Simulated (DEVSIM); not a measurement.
System: W/ZrO2/SiO2/p-Si capacitor, at 300 K.

```csv
layer (left to right),material,thickness (nm),Na (cm⁻³)
1,ZrO2,29.0,-
2,SiO2,1.10,-
3,Si,9200,3.9e15
```

Metal gate on the left, work function 4.6 eV. Fixed charge at the semiconductor interface 0 cm⁻² (in units of +e); no interface traps.

This is a model device: material constants are rounded textbook-type values typed into the input, and sizes, dopings and lifetimes were drawn at random. Values at 300 K.

```
parameter      ZrO2  SiO2       Si
-------------  ----  ----  -------
gap (eV)        5.7     9    1.124
affinity (eV)   2.6   0.9     4.05
permittivity     25   3.9     11.7
Nc (cm⁻³)         -     -  2.86e19
Nv (cm⁻³)         -     -   3.1e19
```

DEVSIM, 1D Poisson equation in equilibrium, Boltzmann statistics, complete ionisation; no quantum confinement or tunnelling. Metal contacts follow the ideal Schottky-Mott rule: no Fermi-level pinning, no interface dipoles.

Task: Tabulate band edges, carrier densities and field at 0.1 V on the gate.

Result: Energies count from the Fermi level of the right contact; mesh points crowd at the junctions.

```json
[
 {"x (μm)": "0.000", "Ec (eV)": "1.900", "Ev (eV)": "-3.800", "n (cm⁻³)": "< 1e2", "p (cm⁻³)": "< 1e2", "field (V/cm)": "10000"},
 {"x (μm)": "0.001954", "Ec (eV)": "1.902", "Ev (eV)": "-3.798", "n (cm⁻³)": "< 1e2", "p (cm⁻³)": "< 1e2", "field (V/cm)": "10000"},
 {"x (μm)": "0.006927", "Ec (eV)": "1.907", "Ev (eV)": "-3.793", "n (cm⁻³)": "< 1e2", "p (cm⁻³)": "< 1e2", "field (V/cm)": "10000"},
 {"x (μm)": "0.01835", "Ec (eV)": "1.918", "Ev (eV)": "-3.782", "n (cm⁻³)": "< 1e2", "p (cm⁻³)": "< 1e2", "field (V/cm)": "10000"},
 {"x (μm)": "0.02684", "Ec (eV)": "1.927", "Ev (eV)": "-3.773", "n (cm⁻³)": "< 1e2", "p (cm⁻³)": "< 1e2", "field (V/cm)": "10000"},
 {"x (μm)": "0.02892", "Ec (eV)": "1.929", "Ev (eV)": "-3.771", "n (cm⁻³)": "< 1e2", "p (cm⁻³)": "< 1e2", "field (V/cm)": "10000"},
 {"x (μm)": "0.02970", "Ec (eV)": "3.634", "Ev (eV)": "-5.366", "n (cm⁻³)": "< 1e2", "p (cm⁻³)": "< 1e2", "field (V/cm)": "64000"},
 {"x (μm)": "0.03184", "Ec (eV)": "0.490", "Ev (eV)": "-0.634", "n (cm⁻³)": "1.7e11", "p (cm⁻³)": "6.9e8", "field (V/cm)": "21000"},
 {"x (μm)": "0.03723", "Ec (eV)": "0.501", "Ev (eV)": "-0.623", "n (cm⁻³)": "1.1e11", "p (cm⁻³)": "1.1e9", "field (V/cm)": "21000"},
 {"x (μm)": "0.05184", "Ec (eV)": "0.531", "Ev (eV)": "-0.593", "n (cm⁻³)": "3.4e10", "p (cm⁻³)": "3.4e9", "field (V/cm)": "20000"},
 {"x (μm)": "0.09225", "Ec (eV)": "0.608", "Ev (eV)": "-0.516", "n (cm⁻³)": "1.8e9", "p (cm⁻³)": "6.5e10", "field (V/cm)": "18000"},
 {"x (μm)": "0.2746", "Ec (eV)": "0.830", "Ev (eV)": "-0.294", "n (cm⁻³)": "330000", "p (cm⁻³)": "3.5e14", "field (V/cm)": "6800"},
 {"x (μm)": "0.7079", "Ec (eV)": "0.892", "Ev (eV)": "-0.232", "n (cm⁻³)": "30000", "p (cm⁻³)": "3.9e15", "field (V/cm)": "19"},
 {"x (μm)": "1.906", "Ec (eV)": "0.892", "Ev (eV)": "-0.232", "n (cm⁻³)": "30000", "p (cm⁻³)": "3.9e15", "field (V/cm)": "≈ 0"},
 {"x (μm)": "6.368", "Ec (eV)": "0.892", "Ev (eV)": "-0.232", "n (cm⁻³)": "30000", "p (cm⁻³)": "3.9e15", "field (V/cm)": "≈ 0"},
 {"x (μm)": "8.196", "Ec (eV)": "0.892", "Ev (eV)": "-0.232", "n (cm⁻³)": "30000", "p (cm⁻³)": "3.9e15", "field (V/cm)": "≈ 0"},
 {"x (μm)": "8.857", "Ec (eV)": "0.892", "Ev (eV)": "-0.232", "n (cm⁻³)": "30000", "p (cm⁻³)": "3.9e15", "field (V/cm)": "≈ 0"},
 {"x (μm)": "9.096", "Ec (eV)": "0.892", "Ev (eV)": "-0.232", "n (cm⁻³)": "30000", "p (cm⁻³)": "3.9e15", "field (V/cm)": "≈ 0"},
 {"x (μm)": "9.196", "Ec (eV)": "0.892", "Ev (eV)": "-0.232", "n (cm⁻³)": "30000", "p (cm⁻³)": "3.9e15", "field (V/cm)": "≈ 0"},
 {"x (μm)": "9.219", "Ec (eV)": "0.892", "Ev (eV)": "-0.232", "n (cm⁻³)": "30000", "p (cm⁻³)": "3.9e15", "field (V/cm)": "≈ 0"},
 {"x (μm)": "9.227", "Ec (eV)": "0.892", "Ev (eV)": "-0.232", "n (cm⁻³)": "30000", "p (cm⁻³)": "3.9e15", "field (V/cm)": "≈ 0"},
 {"x (μm)": "9.230", "Ec (eV)": "0.892", "Ev (eV)": "-0.232", "n (cm⁻³)": "30000", "p (cm⁻³)": "3.9e15", "field (V/cm)": "≈ 0"}
]
```
